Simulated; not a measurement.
All values below come from PBE (plane waves to 420 eV, PAW).

Plane-averaged electrostatic potential energy along the normal, in eV from the Fermi level, for the (11-20) surface of Ti3Al in its 1x1 cell (cut with top plane 2 Al + 2 Ti, bottom plane 4 Ti), outermost plane spacing 1.41 Å in the ideal cut:

| z (Å) | V (eV) |
|---|---|
| 3.83 | 3.28 |
| 4.12 | 3.28 |
| 4.42 | 3.28 |
| 4.71 | 3.27 |
| 5.01 | 3.26 |
| 5.30 | 3.24 |
| 5.59 | 3.20 |
| 5.89 | 3.12 |
| 6.18 | 2.99 |
| 6.48 | 2.74 |
| 6.77 | 2.29 |
| 7.07 | 1.49 |
| 7.36 | -0.01 |
| 7.66 | -2.98 |
| 7.95 | -5.91 |
| 8.24 | -7.49 |
| 8.54 | -7.80 |
| 8.83 | -7.31 |
| 9.13 | -6.42 |
| 9.42 | -5.72 |
| 9.72 | -5.60 |
| 10.01 | -5.67 |
| 10.31 | -6.04 |
| 10.60 | -6.78 |
| 10.89 | -7.59 |
| 11.19 | -7.61 |
| 11.48 | -6.72 |
| 11.78 | -5.71 |
| 12.07 | -5.37 |
| 12.37 | -5.46 |
| 12.66 | -5.51 |
| 12.96 | -5.55 |
| 13.25 | -5.97 |
| 13.54 | -6.81 |
| 13.84 | -7.61 |
| 14.13 | -7.55 |
| 14.43 | -6.65 |
| 14.72 | -5.84 |
| 15.02 | -5.55 |
| 15.31 | -5.53 |
| 15.61 | -5.46 |
| 15.90 | -5.46 |
| 16.19 | -5.72 |
| 16.49 | -6.62 |
| 16.78 | -7.44 |
| 17.08 | -7.40 |
| 17.37 | -6.78 |
| 17.67 | -6.42 |
| 17.96 | -5.98 |
| 18.26 | -5.47 |
| 18.55 | -4.49 |
| 18.84 | -2.57 |
| 19.14 | 0.18 |
| 19.43 | 1.94 |
| 19.73 | 2.82 |
| 20.02 | 3.28 |
| 20.32 | 3.52 |
| 20.61 | 3.64 |
| 20.91 | 3.70 |
| 21.20 | 3.73 |
| 21.49 | 3.75 |
| 21.79 | 3.75 |
| 22.08 | 3.76 |
| 22.38 | 3.76 |
| 22.67 | 3.76 |

Model: 32-atom slab, Al8Ti24, 10.1 Å thick at the start (thin: gaps and levels are the slab's own), 8x4x1 mesh, Fermi-Dirac 0.1 eV, dipole correction, all atoms relaxed; symmetry of the start imposed; no spin, no spin-orbit, no U.

Q: The surface cell has an area of 46.41 Å². What dipole along the normal does the step between the two vacuum levels imply?

A: the top vacuum level lies 0.48 eV above the bottom one; p = −ε₀ A ΔV (ε₀ = 0.005526 e/(V·Å)) gives -0.12 e·Å a cell.
